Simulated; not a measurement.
Base system: WSi2 (space group I4/mmm, No. 139; a = 3.212 Å, c = 7.807 Å; relaxed with 0.1 eV smearing). Axes: x, y, z lie along a, b, c of the conventional cell.

Method: Kohn–Sham DFT with the r2SCAN functional, run with PAW and 500 eV plane waves, no spin-orbit coupling, earlier PAW set.

Strains are applied to the cell and any free atomic positions relax; under biaxial strain the out-of-plane vector relaxes too; under stress the whole cell relaxes.

One change was made to it. Results:

| quantity | base | after |
|---|---|---|
| energy relative to the base (free energy F) | 0 meV/atom | 0.0 meV/atom |
| volume per atom | 13.42 Å³ | 13.42 Å³ |

Question: Which change produced these results?
(A) uniaxial stress, 0.5 GPa compression along z
(B) biaxial strain +0.53 %, plane normal [001], relaxed out of plane
(C) biaxial strain −1.64 %, plane normal [001], relaxed out of plane

Answer: A, uniaxial stress, 0.5 GPa compression along z. For comparison, the energy relative to the base in the other runs: biaxial strain +0.53 %, plane normal [001], relaxed out of plane gives +1.2 meV/atom; biaxial strain −1.64 %, plane normal [001], relaxed out of plane gives +12 meV/atom.

Stability under load was not tested beyond the relaxation. The final runs are not spin-polarised.
